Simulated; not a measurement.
# Step by step: formation energy of NiO (distorted rock salt, R-3m) from the elements

This concerns the formation energy of NiO (distorted rock salt, R-3m) from the elements. Reaction: Ni (fcc) + 1/2 O2 (gas) → NiO (distorted rock salt). The sign is products less reactants. The value is per atom of the solid.

NiO (distorted rock salt, R-3m), 4 atoms in the cell; spin state with PBE: moments up on 1 and down on 1 atoms, net moment 0.0 μB a cell. Conventional cell: a = 2.972 Å, b = 2.972 Å, c = 7.231 Å, α = 90.00°, β = 90.00°, γ = 120.00°.

Ni (fcc, Fm-3m), 1 atom in the cell; spin state with PBE: net moment 0.6 μB a cell.

The program with PAW potentials; structures come from PBE relaxations, nuclei static, no net charge. The program runs with its PAW set soft_1. Other levels take these structures. The lattices are those relaxed with PBE, so at other levels the solids can be strained. A dispersion term (D3(BJ), or D4 for r2SCAN) was computed beside these levels and is taken off wherever the name lacks it. Space groups of crystals are read within 0.01 Å. No Hubbard U is applied. No search over spin orders was made beyond those shown.

Total energies of the cells in eV, at zero smearing width. They compare only within one column; the weights balance every element.

```json
[
 {"cell": "NiO (distorted rock salt)", "atoms": "4", "weight": "+1", "r2SCAN": "-12827.22319"},
 {"cell": "Ni (fcc)", "atoms": "1", "weight": "−2", "r2SCAN": "-5845.28226"},
 {"cell": "O2 (gas)", "atoms": "2", "weight": "−1", "r2SCAN": "-1131.97288"}
]
```

r2SCAN: (-12827.22319) − 2 × (-5845.28226) − (-1131.97288) = -4.686 eV; dividing by 4 atoms gives -1.17 eV/atom.

What follows from the r2SCAN value: A formula unit of NiO has 2 atoms, so it forms with -1.1714 × 2 = -2.343 eV, or -226.1 kJ/mol at 96.485 kJ/mol per eV.
